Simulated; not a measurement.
The reference is SrSi2 (space group P4_132, No. 213; a = 6.491 Å). Axes: x, y, z lie along the cube axes.

The values are results of PBEsol, PAW, 420 eV (scalar-relativistic without spin-orbit coupling), not measurements.

For the base:

- Pressure: 0.0 GPa

Perturbation: a pure shear with ε_xz = ε_zx = -0.0152, atoms relaxed at fixed cell.

Task: How does this affect the pressure and largest internal atomic displacement?

Result: The pressure (mean of the normal stresses, compression positive) stays essentially unchanged (0.0 GPa against 0.1 GPa); the largest internal atomic displacement comes out as 0.012 Å.

The cells carry an imposed strain or load. No phonon test of stability was made. All final runs are without spin polarisation.
